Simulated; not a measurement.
Consider a (001) superlattice of 6 double layers of AlAs and 6 of InP (both in the zinc blende type), in-plane lattice that of AlAs; the first cation plane of InP is replaced by that of AlAs, so both interfaces are alike; the cell holds Al7As6P6In5. Offsets are the edge of InP less that of AlAs.

Values marked by level come from PBE (plane waves to 420 eV, PAW); HSE06 (plane waves to 420 eV, PAW). Geometries and values that name no level are of the first. Scalar-relativistic, without spin–orbit coupling; PBE gaps are too small against experiment. Its k-point mesh 6×6×1, Fermi–Dirac width 0.01 eV. HSE06 ran on meshes of its own (5×5×4, 5×5×3); its edges and gaps are taken over the mesh and over extra points off it, mostly where PBE has its edges.

Problem. Predict its period, gap and band alignment.

Solution. period: 35.28 Å
in-plane lattice vector: 4.051 Å
strain of bulk InP held on this lattice, in plane and along the normal: -3.85 %, then +3.97 %
PBE gap of the superlattice over the mesh and listed points off it: 1.06 eV
valence offset, InP less AlAs (PBE): +0.27 eV
conduction offset, InP less AlAs (PBE): -0.75 eV
alignment (PBE): type I (straddling)
valence offset, InP less AlAs (HSE06 edges on the PBE line-up): +0.30 eV
conduction offset, InP less AlAs (HSE06 edges on the PBE line-up): -0.58 eV
alignment (HSE06 edges on the PBE line-up): type I (straddling)
